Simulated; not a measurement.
## A constructed model of the (111) surface of fcc Ag, a layer of Re in place of the second plane (bottom of the slab: a bare face, its two planes held)

Calculation: PBE (plane waves to 420 eV, PAW).

Slab: 6 atoms, 12.0 Å thick at the start with caps and adatoms (thin: gaps and levels are the slab's own); k 15x15x1, smearing 0.1 eV, dipole-corrected; 2 atoms held, the rest relaxed; held to the start's symmetry, so lower structures may exist; no spin, no spin-orbit, no U. In PBE it lies 0.21 eV a 1x1 cell over the lowest computed structure of the same composition (a layer of Re in place of the third plane).

The work function of the top face is 4.38 eV and the energy released by relaxation is 0.065 eV. The cost comes out as around 90 core-seconds (rough).
